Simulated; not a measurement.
Start from PbTe in the rock salt structure (space group Fm-3m, No. 225; a = 6.4420 Å).

Now apply this change: a hydrostatic pressure of 3 GPa.

Levels (PAW): PBEsol (420 eV, no spin-orbit coupling); r2SCAN (500 eV, without spin-orbit coupling).

The geometry is relaxed with PBEsol.

| Quantity | Result |
|---|---|
| PBEsol gap character | direct at L |
| PBEsol hole mass | 0.057, 0.057, 0.29 mₑ (at L) |
| PBEsol width of the top valence band | 3.23 eV |
| PBEsol electron mass | 0.096, 0.096, 0.22 mₑ (at L) |

With r2SCAN at the same geometry, the gap character is still direct at L; the hole mass (principal values) goes from 0.057, 0.057, 0.29 mₑ (at L) to 0.058, 0.058, 0.43 mₑ (at L); the width of the top valence band goes up by 0.22 eV to 3.45 eV; the electron mass (principal values) goes from 0.096, 0.096, 0.22 mₑ (at L) to 0.11, 0.11, 0.29 mₑ (at L).

Single points use the geometry relaxed with PBEsol. Their cutoffs differ, which shifts pressures a little. With Pb and Te present, leaving out spin-orbit coupling can change the band edges. Load acts through the strain it causes; cell and atoms are relaxed under it. Effective masses come from finite differences of ±0.01 Å⁻¹. No phonon test of stability was made.
